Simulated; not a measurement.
## A computed series for SiO2: pressure series

The reference is SiO2 (space group P3_221, No. 154; a = 4.920 Å, c = 5.416 Å).

Cell and atoms are relaxed at each pressure.

All numbers come from r2SCAN/PAW, no spin-orbit coupling, earlier PAW set.

```csv
P (GPa),V (Å³/atom)
-2.01,13.441
-1.01,12.979
0.91,12.336
2.10,12.023
4.50,11.514
9.00,10.809
30.00,8.998
```

Task: Fit a third-order Birch–Murnaghan equation of state.

Result: Least squares on P(V) = (3B₀/2)[(V₀/V)^(7/3) − (V₀/V)^(5/3)]·[1 + (3/4)(B₀′ − 4)((V₀/V)^(2/3) − 1)] gives V₀ = 12.63 Å³/atom, B₀ = 39 GPa and B₀′ = 4.7.

Between the base and pressure 4.5 GPa the gap moves from 6.60 eV to 6.95 eV, a mean slope of 76 meV/GPa.

Load acts through the strain it causes; cell and atoms are relaxed under it. No phonon test of stability was made. Competing high-pressure phases were not computed.
